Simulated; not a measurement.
Start from BAs in the zinc blende structure (space group F-43m, No. 216; a = 4.809 Å). Axes: x, y, z lie along the cube axes.

(Cell as relaxed with PBE.)

Levels (PAW, earlier PAW set): PBE (420 eV, no spin-orbit coupling); r2SCAN (500 eV, without spin-orbit coupling).

Each level relaxes its own structure.

```json
[
 {"base": "volume per atom", "PBE": "13.91 Å³", "r2SCAN": "13.67 Å³"},
 {"base": "lattice parameter a", "PBE": "4.809 Å", "r2SCAN": "4.783 Å"},
 {"base": "band gap", "PBE": "1.21 eV", "r2SCAN": "1.38 eV"}
]
```

Modification: uniaxial stress, 2 GPa tension along z; all other stress components relax to zero.

```tsv
quantity	PBE	r2SCAN
secant Young's modulus along z	240 GPa	270 GPa
smallest direct gap	3.20 eV	3.38 eV
shift of the gap caused by the change	-0.07 eV	-0.07 eV
volume per atom	13.98 Å³	13.74 Å³
```

PBE's secant Young's modulus along z lies 23.0 GPa below r2SCAN's; PBE's smallest direct gap lies 0.18 eV below r2SCAN's; PBE's volume per atom lies 0.24 Å³ above r2SCAN's (1.7 %); the two agree on the shift of the gap caused by the change. Neither level is exact; r2SCAN is the comparison here, not a measurement.

Load acts through the strain it causes; cell and atoms are relaxed under it. Beyond what the load breaks, stability against distortions was not tested.
